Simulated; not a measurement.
H on the 1x1 (101) surface of tetragonal ZrO2 (a metastable polymorph) (cut with top plane O), one in a 2x1 cell: adsorption energies (eV for each) against ½ H2(g) (plane waves, PAW). Structures relaxed with PBE; the other functionals are single points on them, with slab and gas at the same level. No dispersion, zero-point or thermal terms. Rows are starts at which the adsorbate stayed; left out, since it moved away, changed or didn't bind there, or the run didn't converge: bridge O-O (span 4.1 Å); bridge O-Zr (span 2.0 Å); hollow O-O-O-Zr-Zr over O at depth 1.8 Å; hollow Zr; over O at depth 1.5 Å; top O #2; top Zr.

Host crystal: tetragonal ZrO2, with a band gap (PBE, scalar-relativistic without spin-orbit coupling).

Slab: 37 atoms, 7.6 Å thick at the start under the adsorbate (thin: gaps and levels are the slab's own); k 3x3x1, smearing 0.01 eV, dipole-corrected; 16 atoms held, the rest relaxed; each run with such symmetry as its start has; spin-polarised, no spin-orbit, no U, no dispersion correction.

| site | PBE | RPBE | r2SCAN |
|---|---|---|---|
| top O | 0.94 | ? | 1.05 |
| over Zr at depth 1.0 Å | 2.14 | ? | 2.11 |

Q: Complete the blanks.

A: 
- top O, RPBE: 1.04
- over Zr at depth 1.0 Å, RPBE: 2.25

RPBE moves the energies by 0.11 eV on average against PBE and puts 'top O' lowest, as PBE does. r2SCAN raises 'top O' by 0.11 eV and lowers 'over Zr at depth 1.0 Å' by 0.03 eV against PBE, and puts 'top O' lowest, as PBE does. The energy over Zr is close to that of a free H atom (half the bond energy of H2), so H is barely bound there.

The program is a first-principles code.
